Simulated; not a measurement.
Si3N4: pressure series

Take Si$_{3}$N$_{4}$ (space group I-43d, No. 220) as the base. This is a cubic structure with fourfold-coordinated Si, not the known α, β or spinel-type γ phase of silicon nitride.

```yaml
crystal:
  lattice:
    - [-3.22738, 3.22738, 3.22738]
    - [3.22738, -3.22738, 3.22738]
    - [3.22738, 3.22738, -3.22738]
  atoms:
    - { symbol: N, position: [0.56149, 0.56149, 0.56149] }
    - { symbol: N, position: [0.43851, 0.50000, 0.00000] }
    - { symbol: N, position: [0.50000, 0.00000, 0.93851] }
    - { symbol: N, position: [0.00000, 0.43851, 0.50000] }
    - { symbol: N, position: [0.93851, 0.50000, 0.00000] }
    - { symbol: N, position: [0.06149, 0.06149, 0.06149] }
    - { symbol: N, position: [0.00000, 0.93851, 0.50000] }
    - { symbol: N, position: [0.50000, 0.00000, 0.43851] }
    - { symbol: Si, position: [0.25000, 0.12500, 0.87500] }
    - { symbol: Si, position: [0.87500, 0.25000, 0.12500] }
    - { symbol: Si, position: [0.75000, 0.37500, 0.62500] }
    - { symbol: Si, position: [0.62500, 0.75000, 0.37500] }
    - { symbol: Si, position: [0.12500, 0.87500, 0.25000] }
    - { symbol: Si, position: [0.37500, 0.62500, 0.75000] }
```

Cell and atoms are relaxed at each pressure.

Calculations: unnamed code, PBEsol, PAW, cutoff 420 eV, without spin-orbit coupling.

```tsv
case	lattice parameter a	band gap	electron mass	smallest direct gap
base	12.198 bohr	3.97 eV	0.75 mₑ along k, 0.50 mₑ across (off the special points)	4.14 eV
pressure −2 GPa	12.229 bohr	…	0.49 mₑ along k, 1.4 mₑ across (off the special points)	…
pressure −1 GPa	12.213 bohr	3.96 eV	0.48 mₑ along k, 1.3 mₑ across (off the special points)	…
pressure 0.3 GPa	12.193 bohr	3.97 eV	0.74 mₑ along k, 0.50 mₑ across (off the special points)	4.14 eV
pressure 0.7 GPa	12.187 bohr	3.97 eV	0.76 mₑ along k, 0.51 mₑ across (off the special points)	4.15 eV
pressure 1.5 GPa	12.175 bohr	3.98 eV	0.76 mₑ along k, 0.50 mₑ across (off the special points)	4.16 eV
pressure 3 GPa	12.152 bohr	3.99 eV	0.76 mₑ along k, 0.50 mₑ across (off the special points)	4.17 eV
pressure 5 GPa	12.122 bohr	4.00 eV	0.76 mₑ along k, 0.49 mₑ across (off the special points)	…
pressure 7.5 GPa	12.087 bohr	4.01 eV	0.85 mₑ along k, 0.60 mₑ across (off the special points)	4.22 eV
pressure 10 GPa	12.052 bohr	4.02 eV	0.87 mₑ along k, 0.59 mₑ across (off the special points)	4.24 eV
```

Question: Fill in the withheld entries from the trend.

Answer: 
- pressure −2 GPa, band gap: 3.95 eV
- pressure −2 GPa, smallest direct gap: 4.11 eV
- pressure −1 GPa, smallest direct gap: 4.12 eV
- pressure 5 GPa, smallest direct gap: 4.19 eV

Load acts through the strain it causes; cell and atoms are relaxed under it. Masses are band curvatures over ±0.01 Å⁻¹ around the edge. Along k means along the line from Γ to the band edge. Band edges are taken at sampled k-points, an eighth of the way apart from Γ to H, so the true minima can lie between them. At −2 and −1 GPa the lowest sampled conduction level lies a quarter of the way from Γ to H, in the base half of the way. These two levels are nearly equal in energy, so the jump in electron mass comes from a switch of sampled point and does not show at which pressure, if any, the true band edge changes valley. Stability against distortions was not tested. Competing high-pressure phases were not computed.
